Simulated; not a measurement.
# Short convergence ladders for a (001) slab of SrC2 (cut from a parent of space group no. 15; 6 atoms in the cell)

```xyz
6
Lattice="4.1879 0.0000 0.0000 -2.3683 3.7720 0.0000 0.0000 0.0000 20.5929" Properties=species:S:1:pos:R:3 pbc="T T T"
C     -0.3560     1.6332    10.7257
C      0.0617     0.8115     9.8672
C      1.5622     2.8376    13.5929
C     -0.0368     3.3791     7.0000
Sr     1.8628     0.2291    12.1593
Sr     2.0309     2.2156     8.4336
```

Base method: LDA (PW92), default PAW files made with PBE (plane waves).

Base settings: basis.ecutwfc = 420 eV; kpoints.mp_grid.grid = 6 6 1; hamiltonian.xc = lda; hamiltonian.pseudopotentials = {kind: paw} (the program's default PAW files); scf.occupations.method = fermi_dirac; scf.occupations.width = 0.01 eV.

The count of work is k-points × plane waves × bands × iterations; it is no time. 

**The vacuum**

The mesh stays at the base's, so the ladder's end is converged at best in this setting alone.

Only quantities that move along the ladder and can be compared are tabulated.

| vacuum between outermost atoms (Å) | free energy less the last step's (meV/atom) | largest difference of a force vector from the last step's (eV/Å) | count of work / last |
|---|---|---|---|
| 3.0 | -127.92 | 1.102 | 0.17 |
| 4.0 | -21.55 | 0.235 | 0.23 |
| 5.0 | -1.97 | 0.030 | 0.32 |
| 6.0 | -0.05 | 0.007 | 0.37 |
| 7.0 | 0.04 | 0.002 | 0.37 |
| 8.0 | 0.00 | 0.000 | 0.40 |
| 10.0 | -0.02 | 0.001 | 0.45 |
| 12.0 | 0.01 | 0.000 | 0.51 |
| 14.0 | 0.01 | 0.000 | 0.56 |
| 17.0 | 0.00 | 0.002 | 0.65 |
| 20.0 | 0.01 | 0.000 | 0.73 |
| 25.0 | -0.01 | 0.002 | 0.86 |
| 30.0 | 0.00 | 0.000 | 1.0 |

Smallest vacuum between outermost atoms (Å) that holds the free energy within 5 meV/atom of the last step, with all finer ones: 5.0, at 0.32 of the last step's count of work; the step before is off by 22 meV/atom.

Smallest vacuum between outermost atoms (Å) that holds the forces within 0.02 eV/Å of the last step, with all finer ones: 6.0, at 0.37 of the last step's count of work; the step before is off by 0.030 eV/Å.

**The plane-wave cutoff**

The mesh stays at the base's, so the ladder's end is converged at best in this setting alone.

Only quantities that move along the ladder and can be compared are tabulated.

| basis.ecutwfc | free energy less the last step's (meV/atom) | largest difference of a force vector from the last step's (eV/Å) | count of work / last |
|---|---|---|---|
| 210 eV | 864.35 | 0.504 | 0.12 |
| 250 eV | 347.65 | 0.684 | 0.16 |
| 295 eV | 113.47 | 0.370 | 0.19 |
| 355 eV | 21.94 | 0.078 | 0.28 |
| 420 eV | 2.77 | 0.009 | 0.35 |
| 505 eV | 0.34 | 0.002 | 0.47 |
| 630 eV | 0.16 | 0.001 | 0.65 |
| 840 eV | 0.00 | 0.000 | 1.0 |

Coarsest basis.ecutwfc that holds the free energy within 2 meV/atom of the last step, with all finer ones: 505 eV; the step before is off by 2.8 meV/atom.

Coarsest basis.ecutwfc that holds the forces within 0.005 eV/Å of the last step, with all finer ones: 505 eV; the step before is off by 0.009 eV/Å.

On the base run: the starting cell comes from a database of computed structures (which also holds hypothetical and non-ambient phases and stackings), without a prior relaxation at this level. The slab is cut from that crystal through C–C bonds: each face ends in single C atoms, where the crystal has C2 pairs, so this is no realistic surface. The faces are unrelaxed. Its lattice was rescaled by up to half a per cent. Spin polarisation is off, though cut faces can carry moments; the slab shows no gap.

Keys are those of the program.
